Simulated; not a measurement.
# Be2C, response to strain

Take Be2C (space group Fm-3m, No. 225) as the base.

```xyz
3
Lattice="0.0000 2.1553 2.1553 2.1553 0.0000 2.1553 2.1553 2.1553 0.0000" Properties=species:S:1:pos:R:3 pbc="T T T"
Be     1.0777     1.0777     1.0777
Be     3.2330     3.2330     3.2330
C      0.0000     0.0000     0.0000
```

Strains are applied to the cell and any free atomic positions relax.

Method: PBEsol, PAW, 420 eV (scalar-relativistic without spin-orbit coupling).

Candidates:
(a) isotropic strain +0.50 %
(b) isotropic strain −3.00 %
(c) isotropic strain −1.50 %

Notes on the quantities. energy relative to the base: free energy F.

Problem. Order them by energy relative to the base, highest first.

Solution. (b) isotropic strain −3.00 % (+37 meV/atom), (c) isotropic strain −1.50 % (+9.0 meV/atom), (a) isotropic strain +0.50 % (+0.9 meV/atom)

Stability against distortions was not tested.
